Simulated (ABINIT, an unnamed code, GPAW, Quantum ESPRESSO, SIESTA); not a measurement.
**Code comparison for Be (P6_3/mmc, 2 atoms in the cell)**

Relaxation of cell and atoms.

```
CELL_PARAMETERS angstrom
      1.14500    -1.98320     0.00000
      1.14500     1.98320     0.00000
      0.00000     0.00000     3.58000
ATOMIC_POSITIONS crystal
  Be 0.33333 0.66667 0.25000
  Be 0.66667 0.33333 0.75000
```

Shared settings, as the unnamed code writes them: kpoints.mp_grid.grid = 16 16 9; scf.occupations.method = fermi_dirac; scf.occupations.width = 0.1 eV. Potentials and cutoffs stand in the table.

```
code                                                                                                                                model  final volume (Å³/atom)       cutoff
----------------  -----------------------------------------------------------------------------------------------------------------------  ----------------------  -----------
ABINIT                                                           PBE, norm-conserving pseudopotentials (PseudoDojo nc-sr-05 PBE standard)                    7.97      1197 eV
SIESTA            GGA PBE, numerical atomic orbitals TZP, PseudoDojo PBE standard norm-conserving potentials (rewritten from UPF to PSML)                    7.84  grid 300 Ry
GPAW                                                                                         PBE, GPAW PAW datasets PBE (gpaw-data 1.0.1)                    8.01       800 eV
Quantum ESPRESSO                                                                          PBE, PSlibrary ultrasoft (PBE) pseudopotentials                    7.90        40 Ry
unnamed                                                                                                            PBE, default PAW files                    7.91      default
```

The spread over the programs that give each value: final volume within 0.17 Å³/atom.

SIESTA uses small atom-centred bases, whose incompleteness enters pressures, forces and empty levels differently from a plane-wave cutoff. The programs treat the finite-basis stress differently while the cell relaxes: the unnamed code adds an estimate of it, ABINIT smooths its cutoff (ecutsm).

The starting cell has typed, rounded lattice constants, without a prior relaxation at this level.

Keys are those of the unnamed code.
